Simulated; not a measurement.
Consider the following.

```yaml
crystal:
  lattice:
    - [3.72591, 0.00000, 0.00000]
    - [0.00000, 3.72591, 0.00000]
    - [0.00000, 0.00000, 3.72591]
  atoms:
    - { symbol: N, position: [0.00000, 0.00000, 0.00000] }
    - { symbol: Cu, position: [0.50000, 0.00000, 0.00000] }
    - { symbol: Cu, position: [0.00000, 0.00000, 0.50000] }
    - { symbol: Cu, position: [0.00000, 0.50000, 0.00000] }
```

No spin polarisation.

A single point on Cu3N with a change (pressure 4.5 GPa), its geometry relaxed with PBEsol.

Level of theory: r2SCAN, no spin-orbit coupling. Settings: 12×12×12 k-points, 0.05 eV Fermi–Dirac smearing.

Problem. What gap character does the calculation give?

Solution. Indirect, R → M.

Problem. What is the computed band gap?

Solution. 0.06 eV.

Problem. What is the computed pressure?

Solution. 7.1 GPa.

Single points use the geometry relaxed with PBEsol. Load acts through the strain it causes; cell and atoms are relaxed under it. Stability against distortions was not tested. The final runs are not spin-polarised. The cell was made from Cu$_{3}$N (space group Pm-3m, No. 221) by this change: pressure 4.5 GPa. A zero or small gap of Cu3N can be the functional's error rather than a property of the material.
